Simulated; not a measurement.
Consider the energy of one form of C over another. The value is E(A) − E(B), in meV per atom.

A: C (hypothetical three-dimensional network of three-bonded carbon, not graphite though also P6₃/mmc), 8 atoms in the cell, k-point mesh 14×6×6 on the run's own vectors.
```
CELL_PARAMETERS angstrom
      0.00000     0.00000     2.41742
      6.36842     0.00000     0.00000
     -3.18421     5.51522     0.00000
ATOMIC_POSITIONS crystal
  C  0.75000 0.33333 0.66667
  C  0.75000 0.46774 0.93548
  C  0.25000 0.53226 0.06452
  C  0.75000 0.06452 0.53226
  C  0.25000 0.93548 0.46774
  C  0.75000 0.46774 0.53226
  C  0.25000 0.53226 0.46774
  C  0.25000 0.66667 0.33333
```

B: C (graphite, P6₃/mmc), 4 atoms in the cell, k-point mesh 18×18×6 on the run's own vectors.
```xyz
4
Lattice="2.4650 0.0000 0.0000 -1.2325 2.1348 0.0000 0.0000 0.0000 6.7411" Properties=species:S:1:pos:R:3 pbc="T T T"
C      0.0000     0.0000     1.6853
C      0.0000     0.0000     5.0558
C      0.0000     1.4232     1.6853
C      1.2325     0.7116     5.0558
```

Plane-wave PAW calculations with the program, its PAW set soft_1, cutoff 420 eV, 500 eV for r2SCAN. The structures are at rest with PBE+D3(BJ); other levels are single points on them. Neutral cells, run without spin polarization, so any magnetic order in A, which could lower its energy, is left out; Fermi-Dirac smearing of at most 0.05 eV in the solids, energies taken to zero width. The lattices are those relaxed with PBE+D3(BJ), so at other levels the solids can be strained, which adds to the spread. A dispersion term (D3(BJ), or D4 for r2SCAN) was computed beside these levels and is taken off wherever the name lacks it. No zero-point or thermal terms. The structures are the rest points that the relaxations reached, not proven lowest. No phonons were computed, so the higher form may be unstable once its symmetry is let go.

Task: What value does r2SCAN+D4 give?

Result: 579 meV/atom for A less B, so C (graphite, P6₃/mmc) (B) lies lower.

Task: List the value at the remaining levels and say how far they part.

Result: 
```json
[
 {"Level": "PBE", "value (meV/atom)": "517", "less r2SCAN+D4": "-62"},
 {"Level": "PBE+D3(BJ)", "value (meV/atom)": "538", "less r2SCAN+D4": "-41"},
 {"Level": "r2SCAN", "value (meV/atom)": "565", "less r2SCAN+D4": "-14"}
]
```

The levels span 62 meV/atom, from PBE (517) to r2SCAN+D4 (579).
